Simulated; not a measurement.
Consider the following.

```
CELL_PARAMETERS angstrom
      3.35475     0.00000     0.00000
      0.00000     3.35475     0.00000
      1.67737    -1.67737     2.30740
ATOMIC_POSITIONS crystal
  Hf 0.00000 0.00000 0.00000
  C  0.50000 0.50000 0.00000
```

No spin polarisation.

Method: PBE (PAW; 420 eV plane waves; spin-orbit coupling left out). k-mesh 21×21×21 (Γ-centred); smearing 0.1 eV (Fermi–Dirac).

Q: Predict the band gap and in-plane stress.

A: The band gap is zero. The mean in-plane stress (compression positive) is -9.9 GPa.

The cells carry an imposed strain or load. Stability against distortions was not tested. The final runs are not spin-polarised. The cell was made from HfC in the rock salt structure (space group Fm-3m, No. 225) by this change: biaxial strain +2.00 %, plane normal [001], relaxed out of plane.
